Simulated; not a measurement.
# CaVO3, pressure series

Consider CaVO3 in the cubic perovskite structure (space group Pm-3m, No. 221; a = 3.7537 Å; a cell from a computed database, its experimental status unchecked).

Cell and atoms are relaxed at each pressure.

All numbers come from Kohn–Sham DFT with the PBEsol functional, run with PAW and 420 eV plane waves, no spin-orbit coupling.

```json
[
 {"pressure (GPa)": "-2", "volume per atom (Å³/atom)": "10.684"},
 {"pressure (GPa)": "-1", "volume per atom (Å³/atom)": "10.630"},
 {"pressure (GPa)": "0", "volume per atom (Å³/atom)": "10.578"},
 {"pressure (GPa)": "0.3", "volume per atom (Å³/atom)": "10.563"},
 {"pressure (GPa)": "0.7", "volume per atom (Å³/atom)": "10.543"},
 {"pressure (GPa)": "1.5", "volume per atom (Å³/atom)": "10.503"},
 {"pressure (GPa)": "5", "volume per atom (Å³/atom)": "?"},
 {"pressure (GPa)": "7.5", "volume per atom (Å³/atom)": "10.226"},
 {"pressure (GPa)": "10", "volume per atom (Å³/atom)": "10.121"}
]
```

Fit the third-order Birch–Murnaghan form P(V) = (3B₀/2)[(V₀/V)^(7/3) − (V₀/V)^(5/3)]·[1 + (3/4)(B₀′ − 4)((V₀/V)^(2/3) − 1)] (squares taken in P) to the rows shown and predict the withheld row.

Least squares on the printed values gives V₀ = 10.578 Å³/atom, B₀ = 206 GPa, B₀′ = 4.2; this predicts 10.337 Å³/atom, and the run gives 10.336 Å³/atom, in agreement.

Load acts through the strain it causes; cell and atoms are relaxed under it. No phonon test of stability was made. No other phases were tried under pressure. Starting moments died away, wholly or in part, for the base; another magnetic solution may exist. No Hubbard U is applied, and correlation can decide whether such a compound is a metal. The final runs are not spin-polarised. An odd electron count without spin: CaVO3. Many cubic perovskites are stable only at high temperature; tilts and polar distortions were not tested.
